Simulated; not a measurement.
Structure of amorphous Zn₃₂O₂₀N₈ (periodic cell):

```
CELL_PARAMETERS angstrom
      9.42423     0.00000     0.00000
      0.00000     9.42423     0.00000
      0.00000     0.00000     9.42423
ATOMIC_POSITIONS crystal
  Zn 0.62194 0.94277 0.21259
  Zn 0.32445 0.07316 0.11364
  Zn 0.29833 0.83385 0.94819
  Zn 0.89339 0.09087 0.28601
  Zn 0.42681 0.93973 0.58456
  Zn 0.18473 0.02892 0.83013
  Zn 0.07418 0.39611 0.81526
  Zn 0.54324 0.03007 0.88355
  Zn 0.50438 0.52670 0.25869
  Zn 0.72048 0.03431 0.56279
  Zn 0.61757 0.75048 0.45098
  Zn 0.36073 0.27266 0.65912
  Zn 0.33815 0.48018 0.01571
  Zn 0.02917 0.71719 0.85571
  Zn 0.64854 0.41842 0.86885
  Zn 0.99289 0.87452 0.54559
  Zn 0.28293 0.70648 0.41462
  Zn 0.57905 0.66806 0.01392
  Zn 0.86723 0.05530 0.82839
  Zn 0.61786 0.24940 0.15136
  Zn 0.06888 0.90097 0.16034
  Zn 0.01000 0.24951 0.55987
  Zn 0.25285 0.39066 0.39149
  Zn 0.04304 0.23515 0.07002
  Zn 0.94882 0.57669 0.53438
  Zn 0.74417 0.73949 0.74169
  Zn 0.41334 0.63084 0.72254
  Zn 0.19832 0.06878 0.39637
  Zn 0.82876 0.40165 0.31416
  Zn 0.63409 0.37995 0.54873
  Zn 0.11305 0.56443 0.17141
  Zn 0.84351 0.71580 0.20798
  O  0.53721 0.42108 0.05351
  O  0.58653 0.96775 0.42491
  O  0.86083 0.38728 0.52968
  O  0.03617 0.72710 0.06100
  O  0.83627 0.92045 0.18648
  O  0.84430 0.25457 0.16736
  O  0.39007 0.07831 0.73387
  O  0.48806 0.42903 0.70162
  O  0.81380 0.74228 0.54544
  O  0.73774 0.60806 0.89155
  O  0.91893 0.06946 0.49018
  O  0.69094 0.93580 0.76947
  O  0.06051 0.56972 0.71549
  O  0.04106 0.19002 0.84834
  O  0.62691 0.70862 0.22185
  O  0.61721 0.37389 0.34268
  O  0.14352 0.86217 0.39905
  O  0.94945 0.56993 0.30843
  O  0.01153 0.90583 0.75760
  O  0.14195 0.41442 0.01535
  N  0.43378 0.73755 0.55161
  N  0.72572 0.23083 0.79566
  N  0.39059 0.66090 0.92512
  N  0.29552 0.54607 0.27878
  N  0.68851 0.21340 0.66945
  N  0.21430 0.24104 0.51471
  N  0.13814 0.09247 0.19352
  N  0.52329 0.07388 0.08336
```

Computed with PBE, scalar-relativistic without spin-orbit coupling (plane waves to 420 eV, PAW). Neutral PBE cell, which sets pressure and energy: sampling: a 2×2×2 Γ-centred mesh; Fermi-Dirac width 0.02 eV; no spin polarisation.

The cell was made by melting and quenching with the CHGNet potential and then relaxed with DFT. O and N atoms were pushed apart under 1.9 Å during the dynamics, to hinder bonds among them. The hot cell started wider than the set density and was brought back towards it in steps. It is the lowest in DFT energy of 2 quenches. It is a model cell: composition and starting density were chosen by hand, and all elements were melted together. No dispersion term was used. Its density started from a set value of 5.34 and ended at 5.01 g/cm³. The simulated quench (nominally 61 K/ps over its main leg) is rapid and tends to freeze in more defects than a deposited or slowly cooled glass has. Values belong to this one cell and scatter from quench to quench. The volume was free in the relaxation, at fixed shape.

Give the pressure and the spacing of the highest filled and lowest empty levels.


```json
{
 "Pressure on a 2×2×2 Γ-centred mesh": "0.16 GPa",
 "Largest force and stress component on that mesh (the relaxation ran on the zone centre alone)": "0.15 eV/Å and 2.0 GPa",
 "Level gap on a 2×2×2 Γ-centred mesh (PBE)": "none: the highest band filled by electron count and the next one overlap by 0.31 eV"
}
```

At PBE and the zone centre, how localised are the states just below and above the Fermi level (participation number: the atoms over which a state spreads)?

The highest filled state is spread over 6.7 atoms' worth, largest on N57, with weights by element (charge in smoothed Voronoi cells) N 0.52, Zn 0.30, O 0.18. The lowest empty state is spread over 5.1 atoms' worth, largest on N57, with weights by element (charge in smoothed Voronoi cells) N 0.65, Zn 0.23, O 0.12.

At PBE the levels at the empty edge of the gap are localised (band-tail or defect states), and the nearest spread-out levels lie 1.4 eV apart at the zone centre. N57 is bonded to another nitrogen, N54, a defect of this quench, and both edge states are largest on it. On the 2×2×2 mesh the levels at the Fermi energy are partly filled, while the zone centre alone shows a gap of 0.89 eV. A closed spacing in one fast-quenched cell at PBE doesn't show the material to be a metal.

Bonds are counted up to Zn-Zn 2.68 Å, Zn-O 2.52 Å, Zn-N 2.28 Å, O-O 1.58 Å, O-N 1.64 Å, N-N 1.70 Å. Two cations that share two anions don't count as bonded, nor two that share one unless they lie closer than Zn-Zn 2.61 Å.
